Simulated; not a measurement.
Worked sum: surface energy of the Nb3Sn(100) slab, the mean of its two faces

Subject: the surface energy of the Nb3Sn(100) slab, the mean of its two faces. Reaction: 6 Nb3Sn (A15 (Cr3Si type)) → cell A.

A: a slab of Nb3Sn (A15 (Cr3Si type), Pm-3n) cut along (100), 24 atoms, square cell of 5.32 Å (28.3 Å²), symmetry Pmm2 within 0.02 Å, 14.6 Å thick under 16 Å of vacuum, in-plane vectors held at the crystal's; planes from bottom to top: (Nb | Nb2Sn) × 6, its two faces unlike (dipole correction applied); all atoms within 0.5 Å of the crystal's sites, in a cell too small to show a reconstruction; spin state with PBE: run without spin.

Method: PAW, neutral cells at 0 K with nuclei at rest, on structures from PBE. The program runs with its default PAW set. Larger cells are relaxed from a start prepared with the learned potential CHGNet till forces fall under 0.03 eV/Å, which some starts already meet. A dispersion term (D3(BJ), or D4 for r2SCAN) was computed beside these levels and is taken off wherever the name lacks it. Space groups of crystals are read within 0.01 Å. The runs are scalar-relativistic, without spin-orbit coupling.

Total energies of the cells in eV, at zero smearing width. They compare only within one column; the weights balance every element.

```
cell                      atoms  weight            PBE
------------------------  -----  ------  -------------
A: Nb3Sn(100) slab           24      +1  -118083.72285
Nb3Sn (A15 (Cr3Si type))      8      −3   -39363.52516
```

PBE: (-118083.72285) − 3 × (-39363.52516) = 6.8526 eV; dividing by 2 × 28.306 Å² and converting at 16.022 J/m² per eV/Å² gives 1.94 J/m².
